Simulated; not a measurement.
Defect migration in tetragonal SrTiO3: O vacancy, charge state +2. The step: one O atom jumps into the vacancy from a nearby O site; the atom moves 2.50 Å along (-0.02, 0.45, -0.01) of the unit cell; the moving atom starts with neighbours Ti at 1.90, Ti at 2.11 Å and ends with Ti at 1.94, Ti at 2.05 Å. DFT values are from the program (plane-wave PAW, 420 eV unless said) in a cell of 80 host sites, spin-restricted, static, with no finite-size correction. The charge state is imposed; whether it is stable for some Fermi level was not computed. Forms of the defect that were not tried may lie lower. For the PBE band: the check of the saddle point's order was inconclusive.

| Level | Forward barrier (eV) | Cost of the band or of the saddle's single point |
|---|---|---|
| CHGNet universal potential (has no charge state), its own band | 0.58 | - |
| PBE, one k-point at (0.250, 0.250, 0.250), band relaxed | 0.45 | about 5 core-hours (a rough figure) |
| PBE, a 2×2×2 k-point mesh shifted by half a step, same geometries | 0.45 | roughly 6 core-minutes |
| r2SCAN at 500 eV, one k-point at (0.250, 0.250, 0.250), same geometries | (withheld) | very roughly 3 core-minutes |

Problem. Some entries are withheld; supply them.

Solution. 
- r2SCAN at 500 eV, one k-point at (0.250, 0.250, 0.250), same geometries, Forward barrier (eV): 0.49

The program is a quantum-chemistry and plane-wave code.
